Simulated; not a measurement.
A computed series for SnSe2: response to strain

The reference is SnSe$_{2}$ in the CdI2 type structure (space group P-3m1, No. 164; layered, stacked along the Cartesian z axis).

```
CELL_PARAMETERS angstrom
      3.84028     0.00000     0.00000
     -1.92014     3.32578     0.00000
      0.00000     0.00000     6.00569
ATOMIC_POSITIONS crystal
  Sn 0.00000 0.00000 0.00000
  Se 0.33333 0.66667 0.26533
  Se 0.66667 0.33333 0.73467
```

Cartesian axes are those of the cell as printed.

Strains are applied to the cell and any free atomic positions relax.

Calculations: PBE-D3(BJ), no spin-orbit coupling.

Q: Only one of these has no band gap. Which?
A. isotropic strain −5.42 %
B. tensor shear ε_xz = +0.87 %
C. uniaxial strain ε_yy = +1.69 %

A: A, isotropic strain −5.42 %. Computed: isotropic strain −5.42 %: zero; tensor shear ε_xz = +0.87 %: 0.36 eV; uniaxial strain ε_yy = +1.69 %: 0.33 eV

A case with no gap was solved on a k-mesh chosen for an insulator, which is coarse for it. Stability against distortions was not tested. The final runs are not spin-polarised. The zero or small gap of SnSe2 under isotropic strain −5.42 % can change with the level of theory.
